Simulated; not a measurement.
Defect migration in Li2S (Fm-3m): interstitial H, charge state +1. These are PBE, PAW (plane waves to 420 eV) values and carry that method's errors.

Cell of 96 host sites held at the relaxed PBE lattice; the Γ point alone; Fermi-Dirac width 0.01 eV, spin-restricted; finite-size errors left in. Energies are static. The charge state is imposed; whether it is stable for some Fermi level was not computed. Sites that were not tried may lie lower.

Barriers: single points on a 2×2×2 k-point mesh shifted by half a step at the bands' geometries.

The step: one H atom jumps by itself; the atom moves 1.88 Å along (0.00, -0.23, -0.23) of the unit cell; the moving atom starts with neighbours S at 1.37 Å and ends with S at 1.37 Å. It is the same S atom: the step turns the S–H bond and does not by itself carry H through the crystal.

Q: Predict the barrier of this reorientation step from PBE, PAW.

A: 0.050 eV, the same both ways. At the saddle the moving atom has neighbours 2 Li at 2.01; S at 1.37 Å. The saddle point's order was not checked, and it lies on a symmetry element of the cell, where a band can be held.
